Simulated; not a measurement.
A run: KBr with a change (biaxial strain −0.92 %, plane normal [001], relaxed out of plane); plane-wave PAW DFT at the PBE level (420 eV), without spin-orbit coupling.

Input:

Input:
```yaml
crystal:
  lattice:
    - [4.6976928066, 0, 0]
    - [0, 4.6976928066, 0]
    - [2.3488464033, -2.3488464033, 3.3680365195]
  atoms:
    - { symbol: Br, position: [0, 0, 0] }
    - { symbol: K, position: [0.5, 0.5, 0] }
basis: { ecutwfc: 420, ecutrho_ratio: 4, xc_grid: 2, fft_grid_basis: typed }
kpoints: { mp_grid: { grid: [9, 9, 9] } }
hamiltonian:
  xc: pbe
  dispersion: none
  pseudopotentials: { kind: paw }
scf: { occupations: { method: fermi_dirac, width: 0.05 } }
relax: { f_tol: 0.005, max_steps: 50, cell: { stress_tol: 0.01, fix: [a, b, gamma] } }
output: { forces: true, stress: true }
checkpoint: { write: state.ck, write_every: 1000 }
```

Output (explanatory and most iteration lines left out):

```
Relaxation: its limit of steps is 50 (relax.max_steps)
Pseudopotential: Br, paw, valence charge 7
Pseudopotential: K, paw, valence charge 9
Crystal: 2 atoms, lattice volume = 74.327 Å³
Basis set: ecut = 420 eV, 1459 PW (Γ), exchange–correlation on 64×64×64 points (8 copies of the dense FFT grid, shifted against one another)
Bands: 12, of which v1, the nominal top of the filled ones, is band 8 counted from 1 (7 counted from 0)
Symmetry: 16 space group operations
Space group: I4/mmm (ITA 139), of the structure as read, at distance tolerance 4.2e-5 Å
k-points: 75 of 729
Functional: x = pbe(κ = 0.804, μ = 0.2195149727645171), c = pbe(β = 0.06672455060314922)
SCF iter   1: F=—  HF=-4324.502749 eV  |F-HF|=—  |Δ(HF+E_count)|=         —  Δρ=1.70e-4  dr2=1.40e-5  ethr=1.77e-3  ⟨swp⟩=6.8  Hψ=6124  notcnv=0
SCF iter   2: F=—  HF=-4324.502603 eV  |F-HF|=—  |Δ(HF+E_count)|=   1.45e-4  Δρ=1.80e-4  dr2=3.81e-5  ethr=8.78e-8  ⟨swp⟩=3.4  Hψ=2818  notcnv=0
SCF 1 converged in 6 iterations: F = -4324.502610 eV  dr2 = 1.68e-8
relax step   1: F+E_penalty+E_count = -4324.50260971 eV  Δ(F+E_penalty+E_count) = +0.000e0 eV  max|allowed force component| = 1.454e-29 eV/Å  Δτ_max = 0.0000 Å  P = +0.203 GPa  Ω = 74.327 Å³  fix = [a, b, gamma]  reactions: a +0.325, b +0.325 GPa  (6 SCF iters, dr2 threshold 1.00e-7 eV, accepted)
[... steps on the carried basis left out ...]
relax step   3: F+E_penalty+E_count = -4324.50262684 eV  Δ(F+E_penalty+E_count) = -8.987e-6 eV  max|allowed force component| = 3.205e-30 eV/Å  Δτ_max = 0.0000 Å  P = +0.222 GPa  Ω = 74.221 Å³  energy of the carried Pulay correction = +3.429e-6 eV  fix = [a, b, gamma]  reactions: a +0.333, b +0.333 GPa  (4 SCF iters, dr2 threshold 2.09e-9 eV, accepted)
Crystal: 2 atoms, lattice volume = 74.221 Å³
SCF iter   1: F=—  HF=-4324.502628 eV  |F-HF|=—  |Δ(HF+E_count)|=         —  Δρ=2.05e-6  dr2=1.81e-9  ethr=9.86e-7  ⟨swp⟩=3.3  Hψ=8576  notcnv=0
SCF iter   2: F=—  HF=-4324.502624 eV  |F-HF|=—  |Δ(HF+E_count)|=   4.83e-6  Δρ=1.40e-6  dr2=8.96e-10  ethr=1.13e-11  ⟨swp⟩=3.9  Hψ=2406  notcnv=0
SCF 4 converged in 7 iterations: F = -4324.502624 eV  dr2 = 3.45e-16
SCF converged after 7 iterations
Free energy (F): -4324.502624 eV
Internal energy: -4324.502624 eV  (E = F + TS)
E sigma→0 (E₀):  -4324.502624 eV
Fermi energy:    3.117672 eV
--- Forces (eV/Å), atoms counted from 1 ---
  atom   1  Br     0.00000000     0.00000000     0.00000000
  atom   2  K      0.00000000     0.00000000     0.00000000
--- Stress (GPa, compression-positive) ---
        0.333040       0.000000       0.000000
        0.000000       0.333040       0.000000
        0.000000       0.000000       0.000223
  P = ⅓ Tr σ = 0.2221 GPa (2.221 kbar)
--- Relaxed structure (3 steps of the walk, 3 accepted, 1 SCFs on fresh bases) ---
  cell:  # Å, volume = 74.2213 Å³
    - [4.6976928066, 0.0, 0.0]
    - [0.0, 4.6976928066, 0.0]
    - [2.3488464033, -2.3488464033, 3.3632522370967317]
  atoms:
    - { symbol: Br, position: [-2.1439956010287116e-46, -9.321720004472659e-48, 0.0] }
    - { symbol: K, position: [0.5, 0.5, 0.0] }
```

No phonon test of stability was made. The cell was made from KBr in the rock salt structure (space group Fm-3m, No. 225) by this change: biaxial strain −0.92 %, plane normal [001], relaxed out of plane.
